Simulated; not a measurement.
Blue-P on blue-P (AA stacking, one sheet straight above the other; blue-P a predicted or substrate-bound sheet, here free; relaxed in a fixed cell without a dispersion term, which leaves the sheets too far apart and too weakly coupled), space group P-3m1.

```yaml
crystal:
  lattice:
    - [3.25388, 0.00000, 0.00000]
    - [-1.62694, 2.81794, 0.00000]
    - [0.00000, 0.00000, 23.83000]
  atoms:
    - { symbol: P, position: [0.33333, 0.66667, 0.34719] }
    - { symbol: P, position: [0.66667, 0.33333, 0.39953] }
    - { symbol: P, position: [0.33333, 0.66667, 0.60047] }
    - { symbol: P, position: [0.66667, 0.33333, 0.65281] }
```

Level of theory: PBE (plane waves to 420 eV, PAW). No spin–orbit coupling; PBE gaps are too small against experiment. Its k-point mesh 12×12×1, Fermi–Dirac width 0.01 eV. A dipole correction is on.

Q: List the levels next to the gap at Γ, from the top of the valence band (the table ends after a fixed count of bands, which can cut a degenerate set).

A: 
| band | E − E_v (eV) |
|---|---|
| v4 | -0.085 |
| v3 | -0.085 |
| v2 | -0.084 |
| v1 | -0.084 |
| c1 | 3.916 |
| c2 | 3.939 |
| c3 | 3.939 |
| c4 | 3.939 |
